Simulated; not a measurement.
Input:

```yaml
crystal:
  lattice:
    - [3.43411, 0.00000, 0.00000]
    - [-1.71706, 2.97403, 0.00000]
    - [0.00000, 0.00000, 13.33464]
  atoms:
    - { symbol: Te, position: [0.33333, 0.66667, 0.61385] }
    - { symbol: Te, position: [0.66667, 0.33333, 0.38615] }
    - { symbol: Te, position: [0.66667, 0.33333, 0.11385] }
    - { symbol: Te, position: [0.33333, 0.66667, 0.88615] }
    - { symbol: Mo, position: [0.33333, 0.66667, 0.25000] }
    - { symbol: Mo, position: [0.66667, 0.33333, 0.75000] }
```

Calculation: PBEsol+D3BJ with spin-orbit coupling, rigid bands (plane waves, PAW). Geometry: cell and atoms relaxed with PBEsol+d3bj.

Problem. Predict the electron conductivity mass (n e² τ/σ) at 300 K, by direction if it differs.

Solution. 0.45 (x), 0.45 (y), 0.38 (z) mₑ.

Problem. Predict the hole conductivity mass (n e² τ/σ) at 300 K, by direction if it differs.

Solution. 0.93 (x), 0.93 (y), 1.45 (z) mₑ.

Problem. And the band gap?

Solution. 0.37 eV at this level; semilocal functionals usually fall short of the measured gap.

Rigid bands, one relaxation time for all states, no polarons. Geometry: cell and atoms relaxed with PBEsol+D3(BJ).

PBEsol with a dispersion correction tends to overbind, so the cell can be several per cent short, in bad cases over ten, which usually narrows a gap: MoTe2 (P6_3/mmc).
